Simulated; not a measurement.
The reference is Ca2RuO4 (space group Cmce, No. 64; a = 12.416 Å, b = 5.235 Å, c = 5.235 Å; ferromagnetic). Axes: x, y, z lie along a, b, c of the conventional cell.

Level of theory: plane-wave PAW DFT at the PBEsol level (unnamed code 420 eV), scalar-relativistic without spin-orbit coupling.

One change was made to it. Results:

```tsv
quantity	base	after
space group	Cmce (No. 64)	P-1 (No. 2)
largest internal atomic displacement	–	0.127 Å
largest site moment	0.6 μB	0.5 μB
magnetic state	ferromagnetic	ferromagnetic
energy relative to the base (free energy F)	0 meV/atom	+4.6 meV/atom
```

Which of these changes matches the shifts?
A. isotropic strain +1.22 %
B. biaxial strain −1.22 %, plane normal [001]
C. strain tensor (xx, yy, zz, yz, xz, xy) = (+0.58, −0.04, −1.77, +1.28, −0.43, −0.07) %

C, strain tensor (xx, yy, zz, yz, xz, xy) = (+0.58, −0.04, −1.77, +1.28, −0.43, −0.07) %. For comparison, the space group in the other runs: biaxial strain −1.22 %, plane normal [001] gives Cmce (No. 64); isotropic strain +1.22 % gives Cmce (No. 64).

Without a gap, the k-mesh and 0.05 eV smearing of these runs leave anisotropic stresses uncertain by several tenths of a GPa, and small strain energies with them. No symmetry-breaking start was tried, so stability is untested. No Hubbard U is applied, and the spin state is the run's own (Ca2RuO4 ferromagnetic); such oxides and halides can in reality be antiferromagnetic insulators.
